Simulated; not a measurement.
# Carrier properties of BaTiO3 under load (space group Pm-3m)

Given:

```yaml
crystal:
  lattice:
    - [3.93540, 0.00000, 0.00000]
    - [0.00000, 3.93540, 0.00000]
    - [0.00000, 0.00000, 3.93540]
  atoms:
    - { symbol: Ba, position: [0.50000, 0.50000, 0.50000] }
    - { symbol: Ti, position: [0.00000, 0.00000, 0.00000] }
    - { symbol: O, position: [0.50000, 0.00000, 0.00000] }
    - { symbol: O, position: [0.00000, 0.50000, 0.00000] }
    - { symbol: O, position: [0.00000, 0.00000, 0.50000] }
```

Method: PBEsol with spin-orbit coupling, rigid bands (plane waves, PAW). Condition of this run: hydrostatic pressure 5 GPa with spin-orbit coupling (the target of the relaxation). How the cell was made: cell and atoms relaxed with PBEsol, then loaded as said.

```
Item                                               Result
--------------------------------------------  -----------
band gap                                          1.85 eV
electron conductivity mass (300 K, dilute)        0.67 mₑ
hole conductivity mass (300 K, dilute)            1.69 mₑ
effective density of states N_c (300 K)       6.1e19 cm⁻³
effective density of states N_v (300 K)       3.0e20 cm⁻³
density-of-states mass, electrons                 1.82 mₑ
density-of-states mass, holes                      5.3 mₑ
Seebeck coefficient, n-type 1e19 cm⁻³, 300 K    -400 μV/K
Seebeck coefficient, p-type 1e19 cm⁻³, 300 K     542 μV/K
```

Rigid bands; masses and Seebeck coefficients take one relaxation time τ for all states and one kind of carrier; polarons and phonon drag are left out.

BaTiO3 under load (space group Pm-3m) is not the form stable at room temperature and pressure; it is a metastable, high-pressure, high- or low-temperature or hypothetical form.
